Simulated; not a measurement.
Starting structure for Mg on the 1x1 (110) surface of bcc W, one in a 2x2 cell, started at the site 'hollow W-W-W'.

```xyz
17
Lattice="5.5154 0.0000 0.0000 -1.8385 5.1999 0.0000 0.0000 0.0000 26.0000" Properties=species:S:1:pos:R:3 pbc="T T T"
W      0.9192     1.3000     9.6951
W      0.0000     3.8999     9.6951
W      3.6769     1.3000     9.6951
W      2.7577     3.8999     9.6951
W      0.0000     0.0000    11.8698
W     -0.9192     2.6000    11.8698
W      2.7577     0.0000    11.8698
W      1.8385     2.6000    11.8698
W      0.9192     1.3000    14.1302
W      0.0000     3.8999    14.1302
W      3.6769     1.3000    14.1302
W      2.7577     3.8999    14.1302
W      0.0000     0.0000    16.3049
W     -0.9192     2.6000    16.3049
W      2.7577     0.0000    16.3049
W      1.8385     2.6000    16.3049
Mg     0.4596     1.6250    18.9249
```

These are PBE (plane waves to 420 eV, PAW) values and carry that method's errors.

Model: 17-atom slab, 6.6 Å thick at the start under the adsorbate (thin: gaps and levels are the slab's own), 6x6x1 mesh, Fermi-Dirac 0.1 eV, dipole correction, 8 atoms held, the rest relaxed; start symmetry kept, larger cells not searched; no spin, no spin-orbit, no U, no dispersion correction. Held atoms (counted from 1): 1, 2, 3, 4, 5, 6, 7, 8.

Q: Which atoms move most when this structure relaxes, how far, and what energy is gained?

A: the energy falls by 0.27 eV. At the end it is bonded to 4 W. In PBE it is, or lies within 0.03 eV of, the lowest of the starts that converged. Moves over a fifth of the largest (Å, atoms counted from 1):

```
atom    Δx     Δy     Δz
----  ----  -----  -----
Mg17  0.46  -0.32  -0.36
```

Path of the relaxation:

```csv
step,E − E_final (eV),largest force component (eV/Å)
1,0.273,0.966
2,0.130,0.654
3,0.056,0.276
4,0.021,0.239
5,0.002,0.083
6,0.001,0.078
7,0.000,0.002
```
